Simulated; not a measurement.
## Li2MnO2 (space group P-3m1, No. 164; ferromagnetic)

```cif
data_Li2MnO2
_chemical_formula_sum 'Li2 Mn1 O2'
_space_group_name_H-M_alt 'P-3m1'
_space_group_IT_number 164
_space_group_name_Hall '-P 3 2"'
_cell_length_a 3.18664
_cell_length_b 3.18664
_cell_length_c 5.26172
_cell_angle_alpha 90.000
_cell_angle_beta 90.000
_cell_angle_gamma 120.000
loop_
_atom_site_label
_atom_site_type_symbol
_atom_site_symmetry_multiplicity
_atom_site_Wyckoff_symbol
_atom_site_fract_x
_atom_site_fract_y
_atom_site_fract_z
_atom_site_occupancy
Li1 Li 2 d 0.66667 0.33333 0.36945 1
Mn1 Mn 1 a 0.00000 0.00000 0.00000 1
O1 O 2 d 0.33333 0.66667 0.24786 1
```

Method: Kohn–Sham DFT with the PBEsol+U (U_eff on d states: Mn 3.90 eV) functional, run with PAW and 420 eV plane waves, spin-orbit coupling left out. Settings: 12×12×6 k-points, 0.05 eV Fermi–Dirac smearing.

Volume per atom: 9.25 Å³
Density: 3.62 g/cm³
Band gap: 2.45 eV, indirect, A → Γ
Magnetic state: ferromagnetic
Total energy: -1079.708 eV/atom (σ→0; compares only within this code and set-up)

The magnetic state is the one reached from the starting moments; the real material's order can differ, and small cells can't hold many antiferromagnetic ones. Stability against distortions was not tested. The U values are a database's picks, fitted on other projectors than the ortho-atomic ones used here.
